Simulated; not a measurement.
AlN (model structure, started from the CsCl type, Pm-3m, No. 221, 2 atoms in the cell): formation enthalpy by level of theory

No measured value is used here. Values are static-lattice energies at 0 K against fcc Al and N₂ gas, with no zero-point or thermal term. A second code gives values lower by about 0.08 eV per N atom, so small differences from other codes' values mean little.

| level (code) | value (eV/atom) |
|---|---|
| PBE | 0.355 |
| PBE-D3(BJ) | 0.213 |
| r²SCAN | 0.276 |
| HSE06 | 0.381 |
| PBE0 | 0.377 |

HSE06, PBE0: exact exchange on metals is sensitive to the k mesh and can open a false gap. Values are at the level's own equilibrium cell; HSE06 at the r²SCAN cell; PBE0 at the r²SCAN cell. The program's density-functional and Hartree–Fock values are scalar-relativistic unless marked +SOC, with PAW data made under PBE.

A model structure was made by putting elements into a prototype or built by hand; it is no filed structure, need not be a known phase, and can be a saddle point held by its symmetry.

The program is an electronic-structure code.
